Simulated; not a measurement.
Unnamed-code run on V₃Pt (Pmm2, 8 atoms in the cell): self-consistent single point.

Method of the run: PBEsol, default PAW files made with PBE (plane waves; the unnamed code).

```yaml
crystal:
  lattice:
    - [4.77373, 0.00000, 0.00000]
    - [0.00000, 4.77373, 0.00000]
    - [0.00000, 0.00000, 4.77373]
  atoms:
    - { symbol: V, position: [0.00000, 0.75000, 0.50000] }
    - { symbol: V, position: [0.00000, 0.25000, 0.50000] }
    - { symbol: V, position: [0.76047, 0.50000, 0.00000] }
    - { symbol: V, position: [0.25000, 0.50000, 0.00000] }
    - { symbol: V, position: [0.50000, 0.00000, 0.75000] }
    - { symbol: V, position: [0.50000, 0.00000, 0.25000] }
    - { symbol: Pt, position: [0.00000, 0.00000, 0.00000] }
    - { symbol: Pt, position: [0.50000, 0.50000, 0.50000] }
```

Reference input (self-consistent single point, DFT, PBEsol, plane waves, default PAW files made with PBE): basis.ecutwfc = 420 eV; kpoints.mp_grid.grid = 5 5 5; hamiltonian.xc = pbesol; hamiltonian.pseudopotentials = {kind: paw} (the program's default PAW files); scf.occupations.method = fermi_dirac; scf.occupations.width = 0.1 eV. This run's input differs from it in these lines:

Unnamed-code input:
```diff
@@ -17,3 +17,3 @@
 kpoints:
-  mp_grid: { grid: [5, 5, 5] }
+  mp_grid: { grid: [8, 8, 8] }
 hamiltonian:
@@ -22,3 +22,3 @@
 scf:
-  occupations: { method: fermi_dirac, width: 0.1 }
+  occupations: { method: fermi_dirac, width: 1.0 }
 output:
```

Output, abridged:

```
SCF iter   1: F=—  HF=-42098.130563 eV  |F-HF|=—  |Δ(HF+E_count)|=         —  Δρ=3.58e-2  dr2=1.18e0  ethr=1.77e-3  ⟨swp⟩=5.1  Hψ=37000  notcnv=0
all-band conjugate gradients solve this SCF's bands
preconditioner: auto → Kerker (q_TF=auto, 2.750 Å⁻¹)
SCF iter   2: F=—  HF=-42097.885625 eV  |F-HF|=—  |Δ(HF+E_count)|=   2.45e-1  Δρ=1.62e-2  dr2=2.84e-1  ethr=1.04e-3  ⟨swp⟩=1.0  Hψ=13125  notcnv=0
SCF iter   3: F=—  HF=-42097.819346 eV  |F-HF|=—  |Δ(HF+E_count)|=   6.63e-2  Δρ=2.86e-3  dr2=1.06e-2  ethr=2.49e-4  ⟨swp⟩=2.2  Hψ=12878  notcnv=0
SCF iter   4: F=—  HF=-42097.818074 eV  |F-HF|=—  |Δ(HF+E_count)|=   1.27e-3  Δρ=5.16e-4  dr2=1.32e-4  ethr=9.29e-6  ⟨swp⟩=2.1  Hψ=13466  notcnv=0
SCF iter   5: F=—  HF=-42097.818085 eV  |F-HF|=—  |Δ(HF+E_count)|=   1.12e-5  Δρ=8.59e-5  dr2=1.03e-5  ethr=1.16e-7  ⟨swp⟩=2.8  Hψ=21479  notcnv=0
SCF iter   6: F=—  HF=-42097.818511 eV  |F-HF|=—  |Δ(HF+E_count)|=   4.26e-4  Δρ=2.26e-5  dr2=7.39e-7  ethr=9.01e-9  ⟨swp⟩=1.7  Hψ=12727  notcnv=0
SCF iter   7: F=-42097.818511 eV  HF=-42097.818511 eV  |F-HF|=1.49e-8  |Δ(HF+E_count)|=   4.37e-8  Δρ=4.28e-6  dr2=2.20e-8  ethr=8.77e-11  ⟨swp⟩=5.4  Hψ=37244  notcnv=0
SCF 1 converged in 7 iterations: F = -42097.818511 eV  dr2 = 2.20e-8
Free energy (F): -42097.818511 eV
Internal energy: -42069.383296 eV  (E = F + TS)
E sigma→0 (E₀):  -42083.600904 eV
Entropy (-TS):   -28.435215 eV (-3554.402 meV/atom)
Fermi energy:    19.348428 eV
--- Forces (eV/Å), atoms counted from 1 ---
  atom   1  V      0.02145446     0.00847032     0.00000000
  atom   2  V      0.02145446    -0.00847032     0.00000000
  atom   3  V     -0.69456279     0.00000000     0.00000000
  atom   4  V      0.46197829     0.00000000     0.00000000
  atom   5  V      0.02182447     0.00000000     0.00605314
  atom   6  V      0.02182447     0.00000000    -0.00605314
  atom   7  Pt     0.07391201     0.00000000     0.00000000
  atom   8  Pt     0.07212112     0.00000000     0.00000000
--- Stress (GPa, compression-positive) ---
       21.279126       0.000000       0.000000
        0.000000      21.652587       0.000000
        0.000000       0.000000      20.917403
  P = ⅓ Tr σ = 21.2830 GPa (212.830 kbar)
  The stress holds the Pulay correction. Without it, at fixed plane waves, as pw.x and ABINIT print it: P = 21.2050 GPa
```

The run converged in 7 iterations. Against the reference run the free energy falls by 1.84 eV/atom, the pressure goes from -2.42 to 21.28 GPa and the largest force goes from 0.490 to 0.695 eV/Å.

The starting cell comes from a database of computed structures (which also holds hypothetical and non-ambient phases and stackings), without a prior relaxation at this level. Its lattice was rescaled by up to half a per cent. One atom was moved a little off its site on purpose. Spin polarisation is off. The pressure of about 21 GPa comes mainly from the very wide smearing of 1 eV and doesn't show that the cell is compressed: in the reference run, at 0.1 eV, the same cell has -2.42 GPa. The unnamed code's pressure includes its estimate of the finite-basis (Pulay) stress.

Cost on one core of a shared machine: roughly 80 s.
